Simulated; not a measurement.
# By hand: formation energy of the neutral V_C in SiC (3C, zinc blende, F-43m)

Consider the formation energy of the neutral V_C in SiC (3C, zinc blende, F-43m). Reaction: 32 SiC (3C, zinc blende) → cell A + C (graphite).

A: a supercell of 64 sites of SiC (3C, zinc blende, F-43m) with one empty C site amid 4 Si; run without spin, in the undistorted tetrahedral structure (P-43m). Two electrons in the threefold t2 level of the vacancy favour a Jahn–Teller distortion, which this structure leaves out, so the true ground state can lie lower and the formation energies below can be too high.

Method: PAW, neutral cells at 0 K with nuclei at rest, on structures from PBE+D3(BJ). The program runs with its default PAW set. Other levels take these structures. The lattices are those relaxed with PBE+D3(BJ), so at other levels the solids can be strained, which adds to the spread. Larger cells are relaxed from a start prepared with the learned potential CHGNet, on a coarser mesh till forces fall under 0.03 eV/Å, which some starts already meet. Mesh and cell size may move defect energies by 0.1 eV or more. The value holds for the reservoirs listed; other chemical potentials shift it.

Total energies of the cells in eV, at zero smearing width. They compare only within one column; the weights balance every element.

```
cell                   atoms  weight     r2SCAN+D4          RPBE
---------------------  -----  ------  ------------  ------------
A: SiC:V_C                63      +1  -28273.35673  -28270.10715
C (graphite)               4    +1/4   -1006.96431   -1008.87576
SiC (3C, zinc blende)     64      −1  -28530.59107  -28526.85560
```

r2SCAN+D4: (-28273.35673) + 1/4 × (-1006.96431) − (-28530.59107) = 5.493 eV.

RPBE: (-28270.10715) + 1/4 × (-1008.87576) − (-28526.85560) = 4.530 eV.

What follows from the r2SCAN+D4 value: The value above is the C-rich limit, with C (graphite) as reservoir. The host forms with -0.33 eV/atom at this level, so before it gives way to its other element Δμ(C) can go down to -0.33 × 2 = -0.66 eV (other compounds may narrow the range). The defect releases 1 C, so the C-poor limit is 5.49 + 1 × (-0.66) = 4.83 eV.

With the reservoirs of the reaction as written, and without entropy terms or charged states, the share of sites that hold the defect in equilibrium is exp(−5.49 eV/k_BT) = 2.1×10^-28 at 1000 K.
